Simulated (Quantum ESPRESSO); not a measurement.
How a calculation on AgGaS₂ (I-42d, 8 atoms in the cell) responds to its settings

```
AgGaS2
1.0
   -2.88000     2.88000     5.15000
    2.88000    -2.88000     5.15000
    2.88000     2.88000    -5.15000
Ga Ag S
2 2 4
Direct
  0.50000   0.50000   0.00000
  0.25000   0.75000   0.50000
  0.00000   0.00000   0.00000
  0.75000   0.25000   0.50000
  0.87500   0.83500   0.46000
  0.16500   0.62500   0.04000
  0.37500   0.41500   0.54000
  0.58500   0.12500   0.96000
```

Base run A: Quantum ESPRESSO with PBE, PSlibrary PAW (PBE) pseudopotentials, self-consistent single point.

Its settings: ecutwfc = 70 Ry; ecutrho = 420 Ry; occupations = smearing; smearing = gauss; degauss = 0.0036749 Ry; K_POINTS = automatic 6 6 6 0 0 0; conv_thr = 1e-10 Ry.

The starting cell has typed, rounded lattice constants, without a prior relaxation at this level.

ΔF is the free energy per atom less that of run A. 

```json
[
 {"run": "A", "K_POINTS": "automatic 6 6 6 0 0 0", "ΔF (meV/atom)": "0.00", "pressure (GPa)": "2.63", "largest force (eV/Å)": "0.274", "gap on the mesh (eV)": "1.130", "k-points": "30"},
 {"run": "B", "K_POINTS": "automatic 3 3 3 0 0 0", "ΔF (meV/atom)": "1.55", "pressure (GPa)": "2.62", "largest force (eV/Å)": "0.263", "gap on the mesh (eV)": "1.129", "k-points": "6"},
 {"run": "C", "K_POINTS": "automatic 4 4 4 0 0 0", "ΔF (meV/atom)": "0.26", "pressure (GPa)": "2.63", "largest force (eV/Å)": "0.272", "gap on the mesh (eV)": "1.130", "k-points": "13"},
 {"run": "D", "K_POINTS": "automatic 5 5 5 0 0 0", "ΔF (meV/atom)": "0.05", "pressure (GPa)": "2.63", "largest force (eV/Å)": "0.274", "gap on the mesh (eV)": "1.130", "k-points": "18"}
]
```

Run B against A: The free energy rises by 1.6 meV/atom, the pressure hardly changes (2.63 to 2.62 GPa), the largest force goes from 0.274 to 0.263 eV/Å and the gap on the mesh moves little (1.130 to 1.129 eV).

Run D against A: The free energy hardly moves (within 1 meV/atom), the pressure stays at 2.63 GPa, the largest force stays at 0.274 eV/Å and the gap on the mesh stays at 1.130 eV.
